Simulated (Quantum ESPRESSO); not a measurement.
**Several settings converged on PdIn (P4mm, 2 atoms in the cell)**

```
PdIn
1.0
    3.25975     0.00000     0.00000
    0.00000     3.25975     0.00000
    0.00000     0.00000     3.25975
In Pd
1 1
Cartesian
  1.62987   1.62987   1.67988
  0.00000   0.00000   0.00000
```

Base method: PBE, GBRV 1.5 ultrasoft (PBE) pseudopotentials (plane waves; Quantum ESPRESSO 7.5).

Base settings: ecutwfc = 40 Ry; ecutrho = 320 Ry; occupations = smearing; smearing = gauss; degauss = 0.0073499 Ry; potentials = {In: in_pbe_v1.4.uspp.F.UPF, Pd: pd_pbe_v1.4.uspp.F.UPF}; K_POINTS = automatic 4 4 4 0 0 0; conv_thr = 1e-10 Ry; mixing_beta = 0.4.

The count of work is k-points × plane waves × bands × iterations; it is no time. Core times come from one kind of shared machine, to one figure; runs under 30 s give none.

**The cutoff for other potential files**

Level: DFT, PBE, plane waves, PSlibrary PAW (PBE, semicore) pseudopotentials.

In this ladder: pseudopotentials = {In: In.pbe-dn-kjpaw_psl.1.0.0.UPF, Pd: Pd.pbe-spn-kjpaw_psl.1.0.0.UPF}. Moved along: ecutrho.

The second cell is the first with its lattice scaled by 0.98.

The mesh stays at the base's, so the ladder's end is converged at best in this setting alone.

Only quantities that move along the ladder and can be compared are tabulated.

| ecutwfc | free energy less the last step's (meV/atom) | energy of the compressed cell less the first (meV/atom) | pressure (GPa) | largest difference of a force vector from the last step's (eV/Å) | count of work / last | core time / last (rough) |
|---|---|---|---|---|---|---|
| 29 Ry | 6249.20 | -179.81 | -281.77 | 0.056 | 0.12 | – |
| 36 Ry | 970.77 | 56.36 | -48.93 | 0.001 | 0.15 | 0.3 |
| 46 Ry | 157.16 | 69.99 | 1.50 | 0.000 | 0.21 | 0.4 |
| 55 Ry | 76.73 | 67.59 | 3.85 | 0.000 | 0.28 | 0.3 |
| 65 Ry | 35.91 | 68.70 | 4.86 | 0.000 | 0.36 | 0.4 |
| 78 Ry | 16.16 | 68.58 | 5.36 | 0.000 | 0.47 | 0.5 |
| 98 Ry | 3.78 | 68.47 | 5.70 | 0.000 | 0.66 | 0.6 |
| 130 Ry | 0.00 | 68.46 | 5.75 | 0.000 | 1.0 | 1 |

Coarsest ecutwfc that holds the free energy within 5 meV/atom: not settled: the last two steps still differ by 3.8 meV/atom, over half the tolerance, so the ladder does not show it.

Coarsest ecutwfc that holds the energy of the compressed cell less the first within 0.2 meV/atom of the last step, with all finer ones: 78 Ry; the step before is off by 0.23 meV/atom.

Coarsest ecutwfc that holds the forces within 0.01 eV/Å of the last step, with all finer ones: 36 Ry, at 0.15 of the last step's count of work and about 0.3 of the last step's time; the step before is off by 0.056 eV/Å.

At the lowest cutoff the pressure lies 288 GPa under the last step's, the usual sign of Pulay stress in an incomplete plane-wave basis.

**The density cutoff**

The second cell is the first with its lattice scaled by 0.98.

The mesh stays at the base's, so the ladder's end is converged at best in this setting alone.

Only quantities that move along the ladder and can be compared are tabulated.

```csv
ecutrho,free energy less the last step's (meV/atom),energy of the compressed cell less the first (meV/atom),pressure (GPa),largest difference of a force vector from the last step's (eV/Å)
80 Ry,-27.02,69.07,6.46,0.027
120 Ry,-2.31,64.20,4.46,0.001
160 Ry,-0.54,63.93,4.35,0.000
200 Ry,-0.09,63.89,4.36,0.000
240 Ry,-0.11,63.90,4.37,0.000
320 Ry,-0.02,63.90,4.36,0.000
400 Ry,-0.01,63.90,4.36,0.000
480 Ry,0.00,63.90,4.36,0.000
640 Ry,0.00,63.90,4.36,0.000
```

Coarsest ecutrho that holds the forces within 0.005 eV/Å of the last step, with all finer ones: 120 Ry; the step before is off by 0.027 eV/Å.

Coarsest ecutrho that holds the energy of the compressed cell less the first within 1 meV/atom of the last step, with all finer ones: 120 Ry; the step before is off by 5.2 meV/atom.

Coarsest ecutrho that holds the free energy within 2 meV/atom of the last step, with all finer ones: 160 Ry; the step before is off by 2.3 meV/atom.

The energy difference between the two cells stays within 1 meV/atom of the last step's from 120 Ry on, the total only from 160 Ry on: much of the error is common to both cells and cancels.

On the base run: the starting cell has typed, rounded lattice constants, without a prior relaxation at this level. Its lattice was rescaled by up to half a per cent. One atom was moved a little off its site on purpose. Spin polarisation is off. In the base run, with a pressure of about 4 GPa the cell is away from its equilibrium volume at this level. Without a gap this mesh is coarse (it stands for a supercell whose shortest vector is 13 Å).
